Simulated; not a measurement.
zinc blende CdSe, (111) cell, strained to MgSe (CdSe held in this type, which need not be the stable form; held in plane at the lattice of MgSe): strain -3.24 and -3.24 % in plane, +2.73 % along the normal after relaxing.

```
CELL_PARAMETERS angstrom
      4.23909     0.00000     0.00000
     -2.11954     3.67116     0.00000
      0.00000     0.00000    11.02475
ATOMIC_POSITIONS crystal
  Cd 0.00000 0.00000 0.00406
  Se 0.00000 0.00000 0.24594
  Cd 0.33333 0.66667 0.33739
  Se 0.33333 0.66667 0.57927
  Cd 0.66667 0.33333 0.67073
  Se 0.66667 0.33333 0.91261
```

Levels used, each named beside its values: PBE (plane waves to 420 eV, PAW); r2SCAN (plane waves to 500 eV, PAW); PBE with spin-orbit coupling (plane waves to 420 eV, PAW); HSE06 (plane waves to 420 eV, PAW); HSE06 with spin-orbit coupling (plane waves to 420 eV, PAW). Geometries and values that name no level are of the first. Values not marked SOC have no spin–orbit coupling; PBE gaps are too small against experiment. Its k-point mesh 9×9×3, Fermi–Dirac width 0.01 eV. HSE06 ran on meshes of its own (6×6×2); its edges and gaps are taken over the mesh and over extra points off it, mostly where PBE has its edges.

All levels ran on one geometry.

| level | mesh | gap (eV) | valence edge over the mean potential (eV) | conduction edge (eV) |
|---|---|---|---|---|
| PBE | 9×9×3 | 0.44 | 0.73 | 1.17 |
| r2SCAN | 9×9×3 | 0.92 | 0.43 | 1.35 |
| HSE06 | 6×6×2 | … | … | … |
| PBE+SOC | 9×9×3 | 0.32 | 0.85 | 1.17 |
| HSE06+SOC | 6×6×2 | … | … | … |

Problem. Fill in the missing entries.

Solution. 
- HSE06, gap (eV): 1.36
- HSE06, valence edge over the mean potential (eV): 0.15
- HSE06, conduction edge (eV): 1.51
- HSE06+SOC, gap (eV): 1.22
- HSE06+SOC, valence edge over the mean potential (eV): 0.29
- HSE06+SOC, conduction edge (eV): 1.51
